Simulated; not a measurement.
## InSb: uniaxial strain ε_yy = −2.91 %

The reference is InSb in a hypothetical rock salt structure (space group Fm-3m, No. 225; a = 6.088 Å); at ambient pressure, real InSb is zinc blende. Axes: x, y, z lie along the cube axes.

The change: uniaxial strain ε_yy = −2.91 %, all other strain components held at zero, atoms relaxed at fixed cell.

Computed with r2SCAN, without spin-orbit coupling. k-mesh 13×13×13 (Γ-centred); smearing 0.05 eV (Fermi–Dirac).

| quantity | base | changed | shift |
|---|---|---|---|
| volume per atom | 28.20 Å³ | 27.38 Å³ | -0.82 Å³ |
| space group | Fm-3m (No. 225) | I4/mmm (No. 139) | – |
| energy relative to the base (free energy F) | 0 meV/atom | +10 meV/atom | +10 meV/atom |
| pressure | 0.0 GPa | 1.9 GPa | +1.9 GPa |
| band gap | zero | zero | – |
| stress (xx, yy, zz, yz, xz, xy; compression positive) (rough) | – | (0.8, 4.2, 0.8, 0.0, 0.0, 0.0) GPa | – |

Final structure:

```yaml
crystal:
  lattice:
    - [0.00000, 2.95530, 3.04388]
    - [3.04388, 0.00000, 3.04388]
    - [3.04388, 2.95530, 0.00000]
  atoms:
    - { symbol: Sb, position: [0.00000, 0.00000, 0.00000] }
    - { symbol: In, position: [0.50000, 0.50000, 0.50000] }
```

Values marked rough: for a metal this mesh leaves anisotropic stresses uncertain by several tenths of a GPa. Relaxations can't break the symmetry they start with, and stability was not tested.
